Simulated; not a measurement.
rock salt SrO, (001) cell, strained to KF (held in plane at the lattice of KF): strain +4.33 and +4.33 % in plane, -2.28 % along the normal after relaxing.

```xyz
4
Lattice="3.8325 0.0000 0.0000 0.0000 3.8325 0.0000 0.0000 0.0000 5.0766" Properties=species:S:1:pos:R:3 pbc="T T T"
Sr     0.0000     0.0000     0.0000
O      1.9163     1.9163     0.0000
Sr     1.9163     1.9163     2.5383
O      0.0000     0.0000     2.5383
```

Methods: PBE (plane waves to 420 eV, PAW); r2SCAN (plane waves to 500 eV, PAW); HSE06 (plane waves to 420 eV, PAW). Geometries and values that name no level are of the first. Scalar-relativistic, without spin–orbit coupling; PBE gaps are too small against experiment. Its k-point mesh 8×8×6, Fermi–Dirac width 0.01 eV. HSE06 ran on meshes of its own (5×5×4); its edges and gaps are taken over the mesh and over extra points off it, mostly where PBE has its edges.

All levels ran on one geometry.

```
level    mesh  gap (eV)  valence edge over the mean potential (eV)  conduction edge (eV)
------  -----  --------  -----------------------------------------  --------------------
PBE     8×8×6      3.07                                       5.06                  8.13
r2SCAN  8×8×6      3.53                                       4.74                  8.27
HSE06   5×5×4         ?                                          ?                     ?
```

**Question.** Fill in the missing entries.

**Answer.** 
- HSE06, gap (eV): 4.54
- HSE06, valence edge over the mean potential (eV): 3.98
- HSE06, conduction edge (eV): 8.53
